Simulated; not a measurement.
Consider the following.

End structure of H2S on the (110) surface of silicon (H on every dangling bond; a constructed slab, bottom: 2 Si), one in a cell of 42 Å², started at the site 'hollow H-H-H #2':

```yaml
crystal:
  lattice:
    - [7.73575, 0.00000, 0.00000]
    - [0.00000, 5.47000, 0.00000]
    - [0.00000, 0.00000, 31.50000]
  atoms:
    - { symbol: Si, position: [0.25441, 0.49780, 0.34731] }
    - { symbol: Si, position: [0.75441, 0.49780, 0.34731] }
    - { symbol: Si, position: [0.00440, 0.25284, 0.34730] }
    - { symbol: Si, position: [0.50440, 0.25284, 0.34730] }
    - { symbol: Si, position: [0.00478, 0.00013, 0.40804] }
    - { symbol: Si, position: [0.50478, 0.00013, 0.40804] }
    - { symbol: Si, position: [0.25478, 0.75047, 0.40805] }
    - { symbol: Si, position: [0.75478, 0.75047, 0.40805] }
    - { symbol: Si, position: [0.25501, 0.50022, 0.46934] }
    - { symbol: Si, position: [0.75501, 0.50022, 0.46934] }
    - { symbol: Si, position: [0.00501, 0.25039, 0.46933] }
    - { symbol: Si, position: [0.50501, 0.25039, 0.46933] }
    - { symbol: Si, position: [0.00497, 0.99958, 0.52990] }
    - { symbol: Si, position: [0.50492, 0.99918, 0.52989] }
    - { symbol: Si, position: [0.25471, 0.75173, 0.52982] }
    - { symbol: Si, position: [0.75518, 0.75183, 0.52981] }
    - { symbol: Si, position: [0.25452, 0.49970, 0.59029] }
    - { symbol: Si, position: [0.75558, 0.49966, 0.59026] }
    - { symbol: Si, position: [0.00505, 0.25006, 0.59064] }
    - { symbol: Si, position: [0.50503, 0.25300, 0.59021] }
    - { symbol: Si, position: [0.00523, 0.99662, 0.65124] }
    - { symbol: Si, position: [0.50495, 0.99980, 0.65045] }
    - { symbol: Si, position: [0.25607, 0.75292, 0.65062] }
    - { symbol: Si, position: [0.75406, 0.75345, 0.65053] }
    - { symbol: H, position: [0.25457, 0.65600, 0.30831] }
    - { symbol: H, position: [0.75457, 0.65600, 0.30831] }
    - { symbol: H, position: [0.00453, 0.09475, 0.30829] }
    - { symbol: H, position: [0.50453, 0.09475, 0.30829] }
    - { symbol: H, position: [0.00512, 0.15882, 0.68980] }
    - { symbol: H, position: [0.50519, 0.15695, 0.68963] }
    - { symbol: H, position: [0.26089, 0.59201, 0.68924] }
    - { symbol: H, position: [0.74829, 0.59180, 0.68910] }
    - { symbol: S, position: [0.97013, 0.66818, 0.76336] }
    - { symbol: H, position: [0.12251, 0.65792, 0.78433] }
    - { symbol: H, position: [0.00977, 0.46876, 0.73988] }
```

Model: 35-atom slab, 12.1 Å thick at the start with caps and adatoms under the adsorbate (thin: gaps and levels are the slab's own), 3x4x1 mesh, Fermi-Dirac 0.01 eV, dipole correction, 16 atoms held, the rest relaxed; no symmetry held; no spin, no spin-orbit, no U. At the end no host atom lies within bonding distance. In D3-corrected PBE it is, or lies within 0.03 eV of, the lowest of the starts that converged.

A negative adsorption energy means that the adsorbate is more stable on the surface than in its reference.

**Question.** Give the adsorption energy against H2S(g) at the level PBE with D3(BJ) dispersion.

**Answer.** -0.19 eV

**Question.** What is the computed change of the step from the bottom to the top vacuum level, against the clean slab (PBE with D3(BJ) dispersion)?

**Answer.** -0.015 eV
